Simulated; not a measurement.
This concerns the energy of configuration A over configuration B. The value is E(A) − E(B).

Cell A: a slab of Cu (fcc, Fm-3m) cut along (100), 36 atoms, square cell of 5.13 Å (26.3 Å²), symmetry P4mm within 0.02 Å, 14.6 Å thick under 16 Å of vacuum, in-plane vectors held at the crystal's; planes from bottom to top: Cu4 × 8 | Mn2Cu2, its two faces unlike (dipole correction applied); added, foreign or displaced atoms, within the planes: two times Mn bound to 8 Cu at 2.58–2.69 Å; spin state with PBE: moments up on 1 and down on 1 atoms, net moment 0.0 μB a cell, k-point mesh 7×7×1.
```
CELL_PARAMETERS angstrom
      5.13214     0.00000     0.00000
      0.00000     5.13214     0.00000
      0.00000     0.00000    30.81747
ATOMIC_POSITIONS crystal
  Cu 0.00000 0.00000 0.26153
  Cu 0.50000 0.00000 0.26154
  Cu 0.00000 0.50000 0.26154
  Cu 0.50000 0.50000 0.26153
  Cu 0.25000 0.25000 0.31862
  Cu 0.75000 0.25000 0.31862
  Cu 0.25000 0.75000 0.31862
  Cu 0.75000 0.75000 0.31862
  Cu 0.00000 0.00000 0.37775
  Cu 0.50000 0.00000 0.37774
  Cu 0.00000 0.50000 0.37774
  Cu 0.50000 0.50000 0.37775
  Cu 0.25000 0.25000 0.43663
  Cu 0.75000 0.25000 0.43663
  Cu 0.25000 0.75000 0.43663
  Cu 0.75000 0.75000 0.43663
  Cu 0.00000 0.00000 0.49538
  Cu 0.50000 0.00000 0.49540
  Cu 0.00000 0.50000 0.49540
  Cu 0.50000 0.50000 0.49538
  Cu 0.25000 0.25000 0.55411
  Cu 0.75000 0.25000 0.55411
  Cu 0.25000 0.75000 0.55411
  Cu 0.75000 0.75000 0.55411
  Cu 0.00000 0.00000 0.61276
  Cu 0.50000 0.00000 0.61275
  Cu 0.00000 0.50000 0.61275
  Cu 0.50000 0.50000 0.61276
  Cu 0.25000 0.25000 0.67183
  Cu 0.75000 0.25000 0.67183
  Cu 0.25000 0.75000 0.67183
  Cu 0.75000 0.75000 0.67183
  Mn 0.00000 0.00000 0.73621
  Cu 0.50000 0.00000 0.72829
  Cu 0.00000 0.50000 0.72829
  Mn 0.50000 0.50000 0.73621
```
Directions of the spins with PBE, in the order of the atoms (0 for none): 0 0 0 0 0 0 0 0 0 0 0 0 0 0 0 0 0 0 0 0 0 0 0 0 0 0 0 0 0 0 0 0 - 0 0 +.

Cell B: a slab of Cu (fcc, Fm-3m) cut along (100), 36 atoms, square cell of 5.13 Å (26.3 Å²), symmetry P4mm within 0.02 Å, 14.6 Å thick under 16 Å of vacuum, in-plane vectors held at the crystal's; planes from bottom to top: Cu4 × 8 | Mn2Cu2, its two faces unlike (dipole correction applied); added, foreign or displaced atoms, within the planes: two times Mn bound to 8 Cu at 2.58–2.69 Å; spin state with PBE: parallel moments, net moment 8.5 μB a cell, k-point mesh 7×7×1.
```
CELL_PARAMETERS angstrom
      5.13214     0.00000     0.00000
      0.00000     5.13214     0.00000
      0.00000     0.00000    30.81747
ATOMIC_POSITIONS crystal
  Cu 0.00000 0.00000 0.26142
  Cu 0.50000 0.00000 0.26143
  Cu 0.00000 0.50000 0.26143
  Cu 0.50000 0.50000 0.26142
  Cu 0.25000 0.25000 0.31854
  Cu 0.75000 0.25000 0.31854
  Cu 0.25000 0.75000 0.31854
  Cu 0.75000 0.75000 0.31854
  Cu 0.00000 0.00000 0.37764
  Cu 0.50000 0.00000 0.37768
  Cu 0.00000 0.50000 0.37768
  Cu 0.50000 0.50000 0.37764
  Cu 0.25000 0.25000 0.43654
  Cu 0.75000 0.25000 0.43654
  Cu 0.25000 0.75000 0.43654
  Cu 0.75000 0.75000 0.43654
  Cu 0.00000 0.00000 0.49527
  Cu 0.50000 0.00000 0.49537
  Cu 0.00000 0.50000 0.49537
  Cu 0.50000 0.50000 0.49527
  Cu 0.25000 0.25000 0.55408
  Cu 0.75000 0.25000 0.55408
  Cu 0.25000 0.75000 0.55408
  Cu 0.75000 0.75000 0.55408
  Cu 0.00000 0.00000 0.61276
  Cu 0.50000 0.00000 0.61284
  Cu 0.00000 0.50000 0.61284
  Cu 0.50000 0.50000 0.61276
  Cu 0.25000 0.25000 0.67199
  Cu 0.75000 0.25000 0.67199
  Cu 0.25000 0.75000 0.67199
  Cu 0.75000 0.75000 0.67199
  Mn 0.00000 0.00000 0.73634
  Cu 0.50000 0.00000 0.72865
  Cu 0.00000 0.50000 0.72865
  Mn 0.50000 0.50000 0.73634
```

All numbers come from an electronic-structure code, plane waves with PAW, its PAW set soft_1, cutoff 420 eV, 500 eV for r2SCAN. The structures are at rest with PBE, within the held lattices; other levels are single points on them. Neutral cells; Fermi-Dirac smearing of at most 0.10 eV in the solids, energies taken to zero width. The lattices are those relaxed with PBE, so at other levels the solids can be strained, which adds to the spread. Larger cells are relaxed from a start prepared with the learned potential CHGNet, on a coarser mesh till forces fall under 0.03 eV/Å, which some starts already meet. A dispersion term (D3(BJ), or D4 for r2SCAN) was computed beside these levels and is taken off wherever the name lacks it. Space groups of crystals are read within 0.01 Å. Static lattices, no vibrational contributions. Cells are local rest points, mostly with their start's symmetry. Spin states are those reached from the starting moments, not proven ground states. Values are for these cell sizes. Cell A has symmetry P4mm within 0.02 Å and got no random move, so less symmetric positions, which may lie lower, weren't tried. Cell B has symmetry P4mm within 0.02 Å and got no random move, so less symmetric positions, which may lie lower, weren't tried.

Levels: PBE, RPBE, r2SCAN.

Task: Do the levels agree on which is lower?

Result: B: PBE (0.10), RPBE (0.10); too close to call: r2SCAN (0.04) (values in eV; within 0.05 eV of zero counts as too close to call). The levels shown span 0.06 eV, from r2SCAN (0.04) to PBE (0.10).
